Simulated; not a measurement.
Starting structure for OH on the 1x1 (111) surface of fcc Pt, one in a 2x2 cell, started at the site 'hollow Pt-Pt-Pt over Pt at depth 2.3 Å'.

```xyz
18
Lattice="5.6144 0.0000 0.0000 -2.8072 4.8622 0.0000 0.0000 0.0000 26.0000" Properties=species:S:1:pos:R:3 pbc="T T T"
Pt     0.0000     1.6207     9.5649
Pt    -1.4036     4.0519     9.5649
Pt     2.8072     1.6207     9.5649
Pt     1.4036     4.0519     9.5649
Pt     1.4036     0.8104    11.8668
Pt     0.0000     3.2415    11.8668
Pt     4.2108     0.8104    11.8668
Pt     2.8072     3.2415    11.8668
Pt     0.0000     0.0000    14.1332
Pt    -1.4036     2.4311    14.1332
Pt     2.8072     0.0000    14.1332
Pt     1.4036     2.4311    14.1332
Pt     0.0000     1.6207    16.4351
Pt    -1.4036     4.0519    16.4351
Pt     2.8072     1.6207    16.4351
Pt     1.4036     4.0519    16.4351
O      1.4036     2.4311    17.6951
H      1.9536     2.4311    18.4951
```

The numbers are results of PBE (plane waves to 420 eV, PAW), not measurements.

Model: 18-atom slab, 6.9 Å thick at the start under the adsorbate (thin: gaps and levels are the slab's own), 6x6x1 mesh, Fermi-Dirac 0.1 eV, dipole correction, 8 atoms held, the rest relaxed; no symmetry held; no spin, no spin-orbit, no U, no dispersion correction. Held atoms (counted from 1): 1, 2, 3, 4, 5, 6, 7, 8.

Problem. Which atoms move most when this structure relaxes, how far, and what energy is gained?

Solution. the energy falls by 1.33 eV. At the end it is bonded to 2 Pt. In PBE it is, or lies within 0.03 eV of, the lowest of the starts that converged. Moves over a fifth of the largest (Å, atoms counted from 1):

| atom | Δx | Δy | Δz |
|---|---|---|---|
| H18 | 0.72 | 0.73 | 0.00 |
| O17 | 0.47 | 0.27 | 0.48 |
| Pt15 | -0.27 | -0.17 | 0.10 |
| Pt16 | -0.28 | -0.15 | 0.10 |
| Pt13 | -0.28 | -0.16 | -0.05 |
| Pt14 | -0.23 | -0.13 | -0.04 |

Path of the relaxation:

| step | E − E_final (eV) | largest force component (eV/Å) |
|---|---|---|
| 1 | 1.327 | 2.904 |
| 3 | 0.626 | 0.911 |
| 4 | 0.468 | 0.361 |
| 6 | 0.253 | 1.026 |
| 7 | 0.147 | 0.883 |
| 9 | 0.015 | 0.314 |
| 10 | 0.009 | 0.343 |
| 12 | 0.000 | 0.008 |
